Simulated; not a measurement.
Element substitutions in Sn

Consider Sn (space group I4_1/amd, No. 141).

```
Sn
1.0
   -2.97350     2.97350     1.60615
    2.97350    -2.97350     1.60615
    2.97350     2.97350    -1.60615
Sn
2
Direct
  0.75000   0.25000   0.50000
  0.00000   0.00000   0.00000
```

Each row replaces one element on all its sites; cell and atoms are relaxed.

Level of theory: DFT with PBE, PAW potentials and a 420 eV plane-wave cutoff, no spin-orbit coupling.

```
change   c/a ratio  shortest interatomic distance
-------  ---------  -----------------------------
base         0.540                     5.820 bohr
Sn → Fe      0.534                     4.481 bohr
Sn → Cu      0.526                     4.539 bohr
Sn → Ir      0.567                     4.767 bohr
```

Fe was run ferromagnetic and keeps about 2.5 μB per atom; other magnetic orders were not tried. Fe, Cu and Ir in this β-Sn structure are hypothetical phases, relaxed in the symmetry of their start and not tested for stability. No spin polarisation for Sn, Cu and Ir.
